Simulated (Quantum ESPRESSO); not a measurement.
# Quantum ESPRESSO run on Ga3Ni2 (P1, 5 atoms in the cell): self-consistent single point

Method of the run: PBEsol, GBRV 1.5 ultrasoft (PBESOL) pseudopotentials (plane waves; Quantum ESPRESSO).

Input as run:

```fortran
&control
   calculation = 'scf'
   prefix = 'pwscf'
   outdir = './work'
   pseudo_dir = './'
   tprnfor = .true.
   tstress = .true.
/
&system
   ibrav = 0
   celldm(1) = 7.65339080
   nat = 5
   ntyp = 2
   ecutwfc = 50
   ecutrho = 400
   occupations = 'smearing'
   smearing = 'mp'
   degauss = 0.0147
   nspin = 2
   starting_magnetization(1) = 0.111
/
&electrons
   conv_thr = 1.0d-9
   mixing_beta = 0.3
/
ATOMIC_SPECIES
Ni    58.6934  ni_pbesol_v1.4.uspp.F.UPF
Ga    69.7230  ga_pbesol_v1.4.uspp.F.UPF
ATOMIC_POSITIONS crystal
Ni    0.31793400    0.64081100    0.13808800
Ni    0.65600100    0.33287700    0.86005900
Ga    0.01373500   -0.00994700    0.00055000
Ga    0.35527700    0.69362200    0.61980100
Ga    0.65705200    0.34263700    0.38150200
K_POINTS automatic
7 7 5  0 0 0
CELL_PARAMETERS alat
   1.00000000     0.00000000     0.00000000
  -0.50000000     0.86602543     0.00000000
   0.00000000     0.00000000     1.20740741
```

The program printed (abridged):

```
     G-vector sticks info
     --------------------
     sticks:   dense  smooth     PW     G-vecs:    dense   smooth      PW
     Sum        1627     805    241                63437    22337    3527

     bravais-lattice index     =            0
     lattice parameter (alat)  =       7.6534  a.u.
     unit-cell volume          =     468.7553 (a.u.)^3
     number of atoms/cell      =            5
     number of atomic types    =            2
     number of electrons       =        93.00
     number of Kohn-Sham states=           56
     kinetic-energy cutoff     =      50.0000  Ry
     charge density cutoff     =     400.0000  Ry
     scf convergence threshold =      1.0E-09
     mixing beta               =       0.3000
     number of iterations used =            8  plain     mixing
     Exchange-correlation= SLA  PW   PSX  PSC
                           (   1   4  10   8   0   0   0)

     crystal axes: (cart. coord. in units of alat)
               a(1) = (   1.000000   0.000000   0.000000 )
               a(2) = (  -0.500000   0.866025   0.000000 )
               a(3) = (   0.000000   0.000000   1.207407 )

     reciprocal axes: (cart. coord. in units 2 pi/alat)
               b(1) = (  1.000000  0.577350 -0.000000 )
               b(2) = (  0.000000  1.154701  0.000000 )
               b(3) = (  0.000000 -0.000000  0.828221 )

     ./ni_pbesol_v1.4.uspp.F.UPF
     Pseudo is Ultrasoft + core correction, Zval = 18.0
     Using radial grid of  865 points,  6 beta functions with:
     Q(r) pseudized with 10 coefficients,  rinner =    0.980   0.980   0.980
                                                       0.980   0.980

     ./ga_pbesol_v1.4.uspp.F.UPF
     Pseudo is Ultrasoft + core correction, Zval = 19.0
     Using radial grid of  871 points,  6 beta functions with:
     Q(r) pseudized with  8 coefficients,  rinner =    1.250   1.250   1.250
                                                       1.250   1.250

     atomic species   valence    mass     pseudopotential
     Ni               18.00    58.69340     Ni( 1.00)
     Ga               19.00    69.72300     Ga( 1.00)

     Starting magnetic structure
     atomic species   magnetization
     Ni              0.111
     Ga              0.000

     No symmetry found

   Cartesian axes

     site n.     atom                  positions (alat units)
         1        Ni     tau(   1) = (  -0.0024715   0.5549586   0.1667285  )
         2        Ni     tau(   2) = (   0.4895625   0.2882799   1.0384416  )
         3        Ga     tau(   3) = (   0.0187085  -0.0086144   0.0006641  )
         4        Ga     tau(   4) = (   0.0084660   0.6006943   0.7483523  )
         5        Ga     tau(   5) = (   0.4857335   0.2967324   0.4606283  )

     number of k points=   123  Methfessel-Paxton smearing, width (Ry)=  0.0147

     Number of k-points >= 100: set verbosity='high' to print them.

     Dense  grid:    63437 G-vectors     FFT dimensions: (  50,  50,  60)

     Smooth grid:    22337 G-vectors     FFT dimensions: (  36,  36,  45)

     Initial potential from superposition of free atoms

     starting charge      86.0000, renormalised to      93.0000

     Self-consistent Calculation

     iteration #  1     ecut=    50.00 Ry     beta= 0.30
     Davidson diagonalization with overlap
     ethr =  1.00E-02,  avg # of iterations =  3.7

     total energy              =   -1901.05334825 Ry
     estimated scf accuracy    <     108.59580145 Ry

     total magnetization       =     2.98 Bohr mag/cell
     absolute magnetization    =     3.15 Bohr mag/cell

     iteration #  2     ecut=    50.00 Ry     beta= 0.30
     Davidson diagonalization with overlap
     ethr =  1.00E-02,  avg # of iterations =  3.0

     total energy              =   -1929.81577661 Ry
     estimated scf accuracy    <      10.30177549 Ry

     total magnetization       =     0.15 Bohr mag/cell
     absolute magnetization    =     0.36 Bohr mag/cell

     iteration #  3     ecut=    50.00 Ry     beta= 0.30
     Davidson diagonalization with overlap
     ethr =  1.00E-02,  avg # of iterations =  2.0

     total energy              =   -1931.02423526 Ry
     estimated scf accuracy    <       3.01313140 Ry

     total magnetization       =     1.03 Bohr mag/cell
     absolute magnetization    =     1.70 Bohr mag/cell

   [... 13 blocks of this kind left out ...]

     iteration # 17     ecut=    50.00 Ry     beta= 0.30
     Davidson diagonalization with overlap
     ethr =  4.79E-12,  avg # of iterations =  2.8

     total energy              =   -1931.30359925 Ry
     estimated scf accuracy    <          1.1E-09 Ry

     total magnetization       =     0.00 Bohr mag/cell
     absolute magnetization    =     0.00 Bohr mag/cell

     iteration # 18     ecut=    50.00 Ry     beta= 0.30
     Davidson diagonalization with overlap
     ethr =  1.19E-12,  avg # of iterations =  2.9

     Magnetic moment per site  (integrated on atomic sphere of radius R)
     atom   1 (R=0.238)  charge= 16.4342  magn= -0.0000
     atom   2 (R=0.238)  charge= 16.4380  magn=  0.0000
     atom   3 (R=0.238)  charge= 16.8649  magn= -0.0000
     atom   4 (R=0.238)  charge= 16.8377  magn=  0.0000
     atom   5 (R=0.238)  charge= 16.8392  magn=  0.0000

     End of self-consistent calculation

     Number of k-points >= 100: set verbosity='high' to print the bands.

     the Fermi energy is    14.7827 ev

!    total energy              =   -1931.30359926 Ry
     estimated scf accuracy    <          5.2E-10 Ry
     smearing contrib. (-TS)   =       0.00015131 Ry
     internal energy E=F+TS    =   -1931.30375057 Ry

     The total energy is F=E-TS. E is the sum of the following terms:
     one-electron contribution =   -1402.08530059 Ry
     hartree contribution      =     750.76683334 Ry
     xc contribution           =    -214.69660443 Ry
     ewald contribution        =   -1065.28867888 Ry

     total magnetization       =     0.00 Bohr mag/cell
     absolute magnetization    =     0.00 Bohr mag/cell

     convergence has been achieved in  18 iterations

     Forces acting on atoms (cartesian axes, Ry/au):

     atom    1 type  1   force =     0.00663284    0.01376569   -0.01179190
     atom    2 type  1   force =     0.02134164   -0.00066920    0.01668915
     atom    3 type  2   force =    -0.03451648   -0.00029105    0.00013397
     atom    4 type  2   force =    -0.00903989   -0.01322415    0.04256863
     atom    5 type  2   force =     0.01558190    0.00041871   -0.04759985

     Total force =     0.082921     Total SCF correction =     0.000017

          total   stress  (Ry/bohr**3)                   (kbar)     P=      -28.23
  -0.00020913  -0.00004251  -0.00002621          -30.76       -6.25       -3.86
  -0.00004251  -0.00010266   0.00003350           -6.25      -15.10        4.93
  -0.00002621   0.00003350  -0.00026399           -3.86        4.93      -38.83

   JOB DONE.
```

The run converged in 18 iterations.

The starting cell comes from a database of published, mostly measured structures (it also holds non-ambient and calculated ones), without a prior relaxation at this level. Its atoms were displaced at random from the sites of space group no. 164. The starting moments vanished: the run ended non-magnetic, which need not be the lowest state. Forces in this geometry exceed 1 eV/Å.

Cost on one core of a shared machine: roughly 20 min.
